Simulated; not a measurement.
Consider CdTe in the zinc blende structure (space group F-43m, No. 216).

```xyz
2
Lattice="0.0000 3.3090 3.3090 3.3090 0.0000 3.3090 3.3090 3.3090 0.0000" Properties=species:S:1:pos:R:3 pbc="T T T"
Te     4.9635     4.9635     4.9635
Cd     0.0000     0.0000     0.0000
```

Cartesian axes are those of the cell as printed.

Calculations: PBE/PAW, no SOC.

Strains are applied to the cell and any free atomic positions relax; under biaxial strain the out-of-plane vector relaxes too.

One change was made to it. Results:

```csv
quantity,base,after
shortest interatomic distance,5.415 bohr,5.405 bohr
"pressure (mean of the normal stresses, compression positive)",0.00 GPa,0.17 GPa
```

What was done to the base?
A. biaxial strain +1.11 %, plane normal [110], relaxed out of plane
B. isotropic strain +4.25 %
C. biaxial strain −0.37 %, plane normal [111], relaxed out of plane
D. biaxial strain −3.48 %, plane normal [111], relaxed out of plane

C, biaxial strain −0.37 %, plane normal [111], relaxed out of plane. For comparison, the pressure in the other runs: biaxial strain −3.48 %, plane normal [111], relaxed out of plane gives 1.63 GPa; isotropic strain +4.25 % gives -3.25 GPa; biaxial strain +1.11 %, plane normal [110], relaxed out of plane gives -0.44 GPa.

A biaxial case was relaxed in a doubled cell and then solved in the primitive one. Whether these cells are dynamically stable was not tested.
